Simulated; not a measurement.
Base system: TiSi₂ (space group Fddd, No. 70; a = 4.806 Å, b = 8.265 Å, c = 8.565 Å).

All numbers come from an electronic-structure code, PBE, PAW, cutoff 420 eV, no spin-orbit coupling.

Base values:

The volume per atom comes out as 14.18 Å³.

The change: every Ti is replaced by Ca, then cell and atoms are relaxed.

Q: Estimate the effect on the volume per atom.

A: The volume per atom increases by 6.76 Å³ (14.18 Å³ → 20.94 Å³).

Stability against distortions was not tested. As relaxed here, CaSi2 is a hypothetical phase, not in the database extracts checked. All final runs are without spin polarisation.
